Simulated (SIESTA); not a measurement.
Troubleshooting SIESTA: a failed run on Ni2ClO3 (Pnma, 24 atoms in the cell). The aim is a self-consistent single point with DFT, GGA PBEsol, numerical atomic orbitals DZP, PseudoDojo PBEsol standard norm-conserving potentials (rewritten from UPF to PSML).

Cell that was meant: a = 5.7829 Å, b = 6.3418 Å, c = 8.3560 Å, α = 90.00°, β = 90.00°, γ = 90.00°.

Part of the input:

```
  24 +0.00
%endblock DM.InitSpin

MaxSCFIterations             3
SCF.MustConverge             false
SCF.Mixer.Method             Broyden
SCF.Mixer.Weight             0.1
SCF.Mixer.History            6
```

Output, abridged:

```
        iscf     Eharris(eV)        E_KS(eV)     FreeEng(eV)     dDmax    Ef(eV) dHmax(eV)
   scf:    1   -42916.235434   -43391.400489   -43392.805329  0.603098 -1.138648 37.877920
     spin moment: {S} , |S| = {        0.0        0.0   21.78150 }    21.78150
   scf:    2   -43691.143182   -43564.031239   -43565.179697  0.353133 -3.458251 19.572606
     spin moment: {S} , |S| = {        0.0        0.0   12.46353 }    12.46353
   scf:    3   -43504.928475   -43605.398892   -43605.750355  0.277540 -5.038461 12.049098
     spin moment: {S} , |S| = {        0.0        0.0    4.12266 }     4.12266
SCF_NOT_CONV: SCF did not converge  in maximum number of steps.
SCF_NOT_CONV: SCF did not converge  in maximum number of steps.
Geom step, scf iteration, dDmax, dHmax:    0     3      0.277540     0.885592
Geom step, scf iteration, dDmax, dHmax:    0     3      0.277540     0.885592

Using DM_out to compute the final energy and forces

   [... lines left out ...]
siesta: FreeEng =    -43605.750355
siesta: Cell volume =        306.449187 Ang**3
siesta:         -92.84516162        -98.35908913  kBar
   [... lines left out ...]
     9     0.378419    6.621581    0.152787  Cl
    10     0.378419    6.621581    0.152787  Cl
    11     0.378419    6.621581    0.152787  Cl
    12     0.378419    6.621581    0.152787  Cl
    13    -0.004129    6.004129   -0.083103  O
    14    -0.004129    6.004129   -0.083103  O
    15    -0.004129    6.004129   -0.083103  O
    16    -0.004129    6.004129   -0.083103  O
    17    -0.113537    6.113537   -0.102969  O
    18    -0.113537    6.113537   -0.102969  O
    19    -0.113536    6.113536   -0.102969  O
    20    -0.113537    6.113537   -0.102969  O
    21    -0.113537    6.113537   -0.102969  O
    22    -0.113537    6.113537   -0.102969  O
    23    -0.113537    6.113537   -0.102969  O
    24    -0.113536    6.113536   -0.102969  O
 Total    -0.000000                4.122657
```

### Question
Diagnose the run.

### Answer
The fault is an iteration limit that is too low, with the stop on failure switched off. The program then goes on with a density that is not self-consistent. To fix it, raise the limit and let the run stop on failure. The run ended unconverged after 3 iterations.

An input that runs soundly differs in these lines (not the only fix; some lines may just follow from the change or write a value another way):
```diff
-MaxSCFIterations             3
-SCF.MustConverge             false
+MaxSCFIterations             150
```

With that input, the run converged in 29 iterations: free energy E − TS -43631.1000 eV; top of the valence band (on the code's own zero) -5.08 eV; gap on the k-point mesh 0.19 eV; pressure -14.40 GPa; largest force (vector length) 0.729 eV/Å (DFT, GGA PBEsol, numerical atomic orbitals DZP, PseudoDojo PBEsol standard norm-conserving potentials (rewritten from UPF to PSML)).

On the sound input: the starting cell comes from a database of computed structures, without a prior relaxation at this level. It has the atacamite-type framework of the hydroxide chloride Ni2Cl(OH)3 with the hydrogen atoms missing, so its gap and moments are not those of the real compound. Its lattice was rescaled by a random factor within 2.5 % of one. The run started ferromagnetic, with 2 μB on every Ni, and ended at 3.61 μB per cell, with about 0.67 μB on half of the Ni atoms and almost none on the others; other magnetic orders were not searched systematically. Values carry the incompleteness of an atom-centred basis. With a pressure of about -14 GPa the cell is away from its equilibrium volume at this level. The shifted mesh does not hold Γ, so a gap read on it misses any band edge there. The Fermi–Dirac smearing of 100 meV is comparable with the gap, so states on both sides of it are partly filled.
